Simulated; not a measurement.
**Short convergence ladders for LiI (Fm-3m, 2 atoms in the cell)**

```xyz
2
Lattice="0.0000 3.0250 3.0250 3.0250 0.0000 3.0250 3.0250 3.0250 0.0000" Properties=species:S:1:pos:R:3 pbc="T T T"
Li     0.0000     0.0000     0.0000
I      3.0250     3.0250     3.0250
```

Base method: PBE (plane waves, PAW).

Base settings: basis.ecutwfc = 30.9 Ry; kpoints.mp_grid.grid = 7 7 7; hamiltonian.xc = pbe; hamiltonian.pseudopotentials = {kind: paw} (the program's default PAW files); scf.occupations.method = fermi_dirac; scf.occupations.width = 0.0037 Ry.

**Zone-centre phonons against the cutoff**

In this ladder: scf.occupations.method = fixed; scf.occupations.width = default; phonons.method = dfpt; phonons.dielectric = true; phonons.rigid_motions = translations.

The mesh stays at the base's, so the ladder's end is converged at best in this setting alone.

Frequencies are those of the unrelaxed cell, without the LO-TO term of polar crystals.

Only quantities that move along the ladder and can be compared are tabulated.

ε∞ and Born charges come from denser meshes that the program picks itself.

```csv
basis.ecutwfc,highest zone-centre frequency (cm⁻¹),largest Born charge (mean of the diagonal) (e)
15.4 Ry,88.5,1.314
18.4 Ry,111.9,1.327
21.7 Ry,105.0,1.326
26.1 Ry,107.0,1.328
30.9 Ry,107.0,1.328
37.1 Ry,107.0,1.328
46.3 Ry,107.0,1.328
```

Coarsest basis.ecutwfc that holds the largest Born charge (mean of the diagonal) within 0.005 e of the last step, with all finer ones: 18.4 Ry; the step before is off by 0.014 e.

Coarsest basis.ecutwfc that holds the highest zone-centre frequency within 10 cm⁻¹ of the last step, with all finer ones: 18.4 Ry; the step before is off by 19 cm⁻¹.

**The force threshold of a relaxation**

On LiI (I4mm, 2 atoms in the cell): one atom moved by 0.15 angstrom.

In this ladder: relax = atoms.

The mesh stays at the base's, so the ladder's end is converged at best in this setting alone.

Only quantities that move along the ladder and can be compared are tabulated.

| relax.f_tol | free energy less the last step's (meV/atom) | largest force left (eV/Å) | relaxation steps |
|---|---|---|---|
| 0.2 eV/Å | 1.78 | 0.0535 | 2 |
| 0.1 eV/Å | 1.78 | 0.0535 | 2 |
| 0.05 eV/Å | 0.77 | 0.0322 | 2 |
| 0.03 eV/Å | 0.02 | 0.0043 | 3 |
| 0.02 eV/Å | 0.02 | 0.0043 | 3 |
| 0.01 eV/Å | 0.02 | 0.0043 | 3 |
| 0.005 eV/Å | 0.00 | 0.0006 | 5 |
| 0.002 eV/Å | 0.00 | 0.0007 | 4 |
| 0.001 eV/Å | 0.00 | 0.0000 | 5 |

Coarsest relax.f_tol that holds the largest force left within 0.005 eV/Å of the last step, with all finer ones: 0.03 eV/Å; the step before is off by 0.032 eV/Å.

Coarsest relax.f_tol that holds the free energy within 0.2 meV/atom of the last step, with all finer ones: 0.03 eV/Å; the step before is off by 0.77 meV/atom.

Two neighbours can agree and both be off: 0.2 eV/Å and 0.1 eV/Å differ by 0.00 meV/atom in the free energy, yet lie about 1.8 meV/atom from the last step.

On the base run: the starting cell has typed, rounded lattice constants, without a prior relaxation at this level. Its lattice was rescaled by up to half a per cent.

Keys are those of the program.
